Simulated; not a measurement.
Start of a relaxation of zinc blende InAs, (001) cell, strained to GaAs -3.0% (held in plane at the lattice of GaAs strained by -3 %):

```
CELL_PARAMETERS angstrom
      3.94224     0.00000     0.00000
      0.00000     3.94224     0.00000
      0.00000     0.00000     6.60927
ATOMIC_POSITIONS crystal
  In 0.00000 0.00000 0.00000
  As 0.50000 0.00000 0.25000
  In 0.50000 0.50000 0.50000
  As 0.00000 0.50000 0.75000
```

Computed with PBE (plane waves to 420 eV, PAW). No spin–orbit coupling. Its k-point mesh 8×8×5, Fermi–Dirac width 0.01 eV.

Held fixed: cell quantities a, b, angles; free forces relaxed under 0.01 eV/Å.

**Question.** What does it relax into, and how much energy is released?

**Answer.** The energy falls by 0.037 eV, and the end has space group I-4m2, which the start had and the run cannot lower.

```
CELL_PARAMETERS angstrom
      3.94224     0.00000     0.00000
      0.00000     3.94224     0.00000
      0.00000     0.00000     6.80696
ATOMIC_POSITIONS crystal
  In 0.00000 0.00000 0.00000
  As 0.50000 0.00000 0.25000
  In 0.50000 0.50000 0.50000
  As 0.00000 0.50000 0.75000
```
